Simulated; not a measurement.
Start from BPO4 (space group I-4, No. 82; a = 4.3785 Å, c = 6.6667 Å).

Levels (PAW): PBEsol (420 eV, no spin-orbit coupling); r2SCAN (500 eV, spin-orbit coupling left out); HSE06 (420 eV, without spin-orbit coupling).

One geometry, relaxed with PBEsol, under each level:

| level | band gap | lowest conduction level above the VBM at special points | pressure |
|---|---|---|---|
| PBEsol | 7.33 eV | Γ 7.33 eV; N 8.89 eV; S 9.08 eV; S₀ 9.08 eV | 0.00 GPa |
| r2SCAN | 8.13 eV | Γ 8.13 eV; N 9.91 eV; S 10.08 eV; S₀ 10.08 eV | -2.58 GPa |
| HSE06 | 9.39 eV | Γ 9.39 eV; N 11.14 eV; S 11.26 eV | – |

Single points use the geometry relaxed with PBEsol. Their cutoffs differ, which shifts pressures a little. HSE06 gaps are upper bounds (no full band path). Stability against distortions was not tested.
